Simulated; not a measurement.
## ZnSe under a change: tensor shear ε_yz = +2.84 %

The reference is ZnSe in the zinc blende structure (space group F-43m, No. 216; a = 5.733 Å). Axes: x, y, z lie along the cube axes.

The change: tensor shear ε_yz = +2.84 % (engineering shear γ = 0.0568), atoms relaxed at fixed cell.

All numbers come from PBE (PAW; 420 eV plane waves; scalar-relativistic without spin-orbit coupling). Γ-centred 10×10×10 mesh, Fermi–Dirac width 0.05 eV.

| quantity | base | changed | shift |
|---|---|---|---|
| volume per atom | 23.55 Å³ | 23.53 Å³ | -0.02 Å³ |
| space group | F-43m (No. 216) | Imm2 (No. 44) | – |
| shortest interatomic distance | 2.482 Å | 2.467 Å | -0.0159 Å |
| energy relative to the base (free energy F) | 0 meV/atom | +8.8 meV/atom | +8.8 meV/atom |
| pressure (mean of the normal stresses, compression positive) | -0.01 GPa | 0.04 GPa | +0.05 GPa |
| band gap | 1.15 eV | 0.97 eV | -0.186 eV |
| gap character | direct at Γ | direct at Γ | – |
| valence-band top at Γ (three highest levels, from the VBM) | 0.00, 0.00, 0.00 eV | 0.00, -0.19, -0.31 eV | – |
| valley order (the lowest conduction-band minima on the path, energy above the VBM, named in the base's zone) | Γ 1.15 eV; L along ⟨111⟩ 2.49 eV | Γ 0.97 eV; L along [1-11] 2.12 eV | – |
| stress (xx, yy, zz, yz, xz, xy; compression positive) | – | (-0.01, 0.07, 0.07, -2.11, 0.00, 0.00) GPa | – |

The cells carry an imposed strain or load. Stability against distortions was not tested. Labels are those of the standard path for the cell's own space group.
